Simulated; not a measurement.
Reference: TiRu (Pm-3m), PBEsol, DFPT electron-phonon coupling, linearised Boltzmann equation (plane waves, PAW, scalar-relativistic); geometry: relaxed with this functional, without spin-orbit coupling.

```
RuTi
1.0
    3.04599     0.00000     0.00000
    0.00000     3.04599     0.00000
    0.00000     0.00000     3.04599
Ti Ru
1 1
Direct
  0.00000   0.00000   0.00000
  0.50000   0.50000   0.50000
```

- resistivity at 300 K = 5.2 μΩ·cm
- mean free path at 300 K = 34 nm
- electron-phonon coupling λ = 0.139
- logarithmic mean phonon energy = 27 meV

Swap Ru for Os, keeping the structure type. How do these values move?

TiOs (Pm-3m): volume per atom 14.1 to 14.3 Å³; resistivity at 300 K falls (5.2 μΩ·cm to 3.9 μΩ·cm); mean free path at 300 K rises (34 nm to 56 nm); electron-phonon coupling λ falls (0.139 to 0.094); logarithmic mean phonon energy stays about the same (27 meV to 25 meV).

Moves up to 15 % count as about the same. Metals; harmonic phonons alone scatter; means over directions. The mean free path is weighted by the current that each state carries. Halving the electron mesh moves these values by up to 10 %; q meshes are mostly untested. Spin-orbit coupling is left out.

Formula and space group known from diffraction (Crystallography Open Database), not checked to be the room-temperature form: TiOs (Pm-3m), TiRu (Pm-3m). The missing spin-orbit coupling matters most for TiOs (Pm-3m).
